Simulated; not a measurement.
A short convergence ladder for Rb (Fddd, 4 atoms in the cell)

```xyz
4
Lattice="0.0000 8.8810 8.8896 2.4585 0.0000 8.8896 2.4585 8.8810 0.0000" Properties=species:S:1:pos:R:3 pbc="T T T"
Rb     2.4585     2.3087     8.8896
Rb     2.4585    15.4532     8.8896
Rb     1.2293     2.1318     4.4448
Rb     1.2293     6.7492     4.4448
```

Base method: LDA (PW92), default PAW files made with PBE (plane waves).

Base settings: basis.ecutwfc = 420 eV; kpoints.mp_grid.grid = 5 5 5; hamiltonian.xc = lda; hamiltonian.pseudopotentials = {kind: paw} (the program's default PAW files); scf.occupations.method = gaussian; scf.occupations.width = 0.1 eV.

Core times come from one kind of shared machine, to one figure; runs under 30 s give none.

**Zone-centre phonons against the mesh**

In this ladder: phonons.method = dfpt.

Frequencies are those of the unrelaxed cell, without the LO-TO term of polar crystals. Negative values stand for imaginary frequencies: the cell is unstable against that mode at this level. It is not the bcc phase that Rb takes at ambient conditions.

Only quantities that move along the ladder and can be compared are tabulated.

```tsv
kpoints.mp_grid.grid	highest zone-centre frequency (cm⁻¹)	lowest optical frequency (cm⁻¹)	core time / last (rough)
2 2 2	46.1	6.3	0.04
3 3 3	44.1	-9.0	0.08
4 4 4	45.7	-0.5	0.2
6 6 6	44.9	-6.1	0.7
7 7 7	45.1	-6.2	1
```

Coarsest kpoints.mp_grid.grid that holds the lowest optical frequency within 2 cm⁻¹ of the last step, with all finer ones: 6 6 6; the step before is off by 5.7 cm⁻¹.

On the base run: the starting cell comes from a database of computed structures (which also holds hypothetical and non-ambient phases and stackings), without a prior relaxation at this level. Its lattice was rescaled by up to half a per cent.

Keys are those of the program.
